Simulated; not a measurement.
Consider Ge$_{2}$Sb$_{2}$Te$_{5}$ in the Petrov stacking (layers Te–Sb–Te–Ge–Te–Te–Ge–Te–Sb; space group P-3m1, No. 164; a = 4.234 Å, c = 17.436 Å). The Kooi stacking, with Ge and Sb swapped, has the same space group and is a different structure. Axes: x lies along a and z along c of the hexagonal cell.

The values are results of PBE-D3(BJ), PAW, 420 eV (no SOC), earlier PAW set, not measurements.

Base values:

The shortest interatomic distance comes out as 283.2 pm. The pressure comes out as 0.0 GPa and the band gap is zero.

It is then changed as follows: biaxial strain −1.66 %, plane normal [001], relaxed out of plane (Cartesian); in-plane vectors clamped, the third vector and the atoms free.

**Question.** What happens to the shortest interatomic distance?

**Answer.** The shortest interatomic distance falls by 1.9 pm to 281.3 pm.

**Question.** Estimate the effect on the pressure.

**Answer.** The pressure (mean of the normal stresses, compression positive) goes from zero to 0.7 GPa.

**Question.** Predict the new band gap.

**Answer.** The band gap stays zero.

Spin-orbit coupling, missing from the scalar runs, can matter with Sb and Te. Stability against distortions was not tested. The final runs are not spin-polarised. The D3 term's C6 switches between coordination references near this geometry, which can add small steps to energies. The zero or small gap of Ge2Sb2Te5 can change with the level of theory.
